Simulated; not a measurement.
A structure of Li(Nb,Sb)O3 alloy cell Li2NbO6Sb (LiNbO3 type start) off equilibrium:

```yaml
crystal:
  lattice:
    - [2.60570, -4.51320, 0.00000]
    - [2.60849, 1.50601, 4.65510]
    - [-5.18626, -2.99429, 4.63230]
  atoms:
    - { symbol: Li, position: [0.00186, 0.44601, 0.72517] }
    - { symbol: Li, position: [0.50472, 0.94471, 0.22243] }
    - { symbol: Li, position: [0.99528, 0.44471, 0.22243] }
    - { symbol: Li, position: [0.49814, 0.94601, 0.72517] }
    - { symbol: Nb, position: [0.99504, 0.99785, 0.00762] }
    - { symbol: Sb, position: [0.50045, 0.51815, 0.50793] }
    - { symbol: Sb, position: [0.99955, 0.01815, 0.50793] }
    - { symbol: Nb, position: [0.50496, 0.49785, 0.00762] }
    - { symbol: O, position: [0.69633, 0.21905, 0.58951] }
    - { symbol: O, position: [0.18848, 0.71762, 0.07793] }
    - { symbol: O, position: [0.17523, 0.34766, 0.45364] }
    - { symbol: O, position: [0.67533, 0.85236, 0.96007] }
    - { symbol: O, position: [0.12226, 0.03959, 0.76021] }
    - { symbol: O, position: [0.62520, 0.54859, 0.26128] }
    - { symbol: O, position: [0.80367, 0.71905, 0.58951] }
    - { symbol: O, position: [0.31152, 0.21762, 0.07793] }
    - { symbol: O, position: [0.32477, 0.84766, 0.45364] }
    - { symbol: O, position: [0.82467, 0.35236, 0.96007] }
    - { symbol: O, position: [0.87480, 0.04859, 0.26128] }
    - { symbol: O, position: [0.37774, 0.53959, 0.76021] }
```

The numbers are results of PBE (plane waves to 420 eV, PAW), not measurements. Spin–orbit coupling is left out; the runs are not spin-polarised. Its k-point mesh 4×4×3, Fermi–Dirac width 0.01 eV.

What forces act on the atoms (eV/Å, in the order given), and what is the pressure?


```
atom      Fx      Fy      Fz
----  ------  ------  ------
Li1    0.006   0.062  -0.003
Li2   -0.011  -0.028  -0.018
Li3   -0.030   0.005  -0.018
Li4    0.057  -0.026  -0.003
Nb5   -0.255   0.030  -0.236
Sb6    0.100   0.013   0.108
Sb7    0.061   0.080   0.108
Nb8   -0.102  -0.235  -0.236
O9    -0.072  -0.025  -0.006
O10    0.204   0.257   0.134
O11   -0.019   0.094  -0.040
O12    0.216  -0.370   0.124
O13   -0.339  -0.178   0.184
O14    0.187   0.115  -0.247
O15   -0.058  -0.050  -0.006
O16    0.325   0.049   0.134
O17    0.072  -0.063  -0.040
O18   -0.212   0.372   0.124
O19    0.193   0.104  -0.247
O20   -0.324  -0.205   0.184
```

Pressure: -2.31 GPa.
